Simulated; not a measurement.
# Generalised stacking-fault line: LiF (rock salt), {100} plane, cut in the gap of 2.03 Å between FLi and FLi layers, slip along 1/2<110>

Computed with PBE (plane waves to 420 eV, PAW).

One fault in a tilted periodic cell of 8 layers (16.273 Å high, held); atoms relax along the normal alone, which with the held height raises the peaks somewhat. Slip vector 2.877 Å long. k-points: Γ-centred 9×9×2 mesh; occupations: Fermi-Dirac, 0.050 eV; spin polarisation not allowed. Scalar-relativistic, no spin-orbit coupling.

```
fraction of slip  γ (mJ/m²)
----------------  ---------
0.000                     0
0.083                    80
0.167                   286
0.250                   520
0.333                   692
0.417                   791
0.500                   823
0.583                   791
0.667                   692
0.750                   519
0.833                   286
0.917                    80
```

The highest fault energy on the line is 823 mJ/m² at 0.50 of the slip and the inner minima (faults that can rest on this line) is none on the points computed. The steepest rise (ideal shear stress of rigid slip, from neighbouring points) comes out as 9.8 GPa. The pressure of the held cell at the peak comes out as 1.59 GPa.
